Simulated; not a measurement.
**How far PBE and PBEsol part for LiBr, 6 layers**

Take LiBr in the rock salt structure (space group Fm-3m, No. 225; a = 5.511 Å) as the base. Axes: x, y, z lie along the cube axes.

(Cell as relaxed with PBE.)

Levels (PAW): PBE (420 eV, no spin-orbit coupling); PBEsol (420 eV, scalar-relativistic without spin-orbit coupling).

Each level relaxes its own structure.

```csv
base,PBE,PBEsol
volume per atom,20.92 Å³,19.81 Å³
lattice parameter a,5.511 Å,5.411 Å
band gap,4.91 eV,4.98 eV
```

One thing is altered: a free-standing slab of 6 layers (12 atoms, 2 a layer) is cut normal to the z axis, with 15 Å of vacuum and the in-plane cell held at bulk.

```csv
quantity,PBE,PBEsol
band gap,4.86 eV,4.92 eV
smallest direct gap,4.88 eV,4.94 eV
excess energy per area of both faces (slab less bulk energy over the cell's area: twice a surface energy),0.19 J/m²,0.29 J/m²
shortest interatomic distance,2.592 Å,2.573 Å
shift of the gap caused by the change,-0.05 eV,-0.06 eV
```

PBE's band gap lies 0.054 eV below PBEsol's; PBE's smallest direct gap lies 0.06 eV below PBEsol's; PBE's excess energy per area of both faces lies 0.10 J/m² below PBEsol's; PBE's shortest interatomic distance lies 0.019 Å above PBEsol's (0.8 %). Neither level is exact; PBEsol is the comparison here, not a measurement.

The excess energy carries the mismatch between the slab's and the bulk's meshes. Stability against distortions was not tested.
